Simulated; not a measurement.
Pressure series in ZrSe2

Start from ZrSe2 in the CdI2 type structure (space group P-3m1, No. 164; a = 3.662 Å, c = 5.842 Å; layered, stacked along the Cartesian z axis).

Cell and atoms are relaxed at each pressure.

The values are results of an electronic-structure code, PBEsol-D3(BJ), PAW, cutoff 420 eV, spin-orbit coupling left out, not measurements.

Candidates:
(a) pressure 4.2 GPa
(b) pressure −1 GPa
(c) pressure 30 GPa

Base values:

```
Quantity   Value
---------  -----
c/a ratio  1.595
```

**Question.** Order them by c/a ratio, highest first.

**Answer.** (c) pressure 30 GPa (1.684), (b) pressure −1 GPa (1.604), (a) pressure 4.2 GPa (1.590)

Load acts through the strain it causes; cell and atoms are relaxed under it. No phonon test of stability was made. Competing high-pressure phases were not computed. All final runs are without spin polarisation.
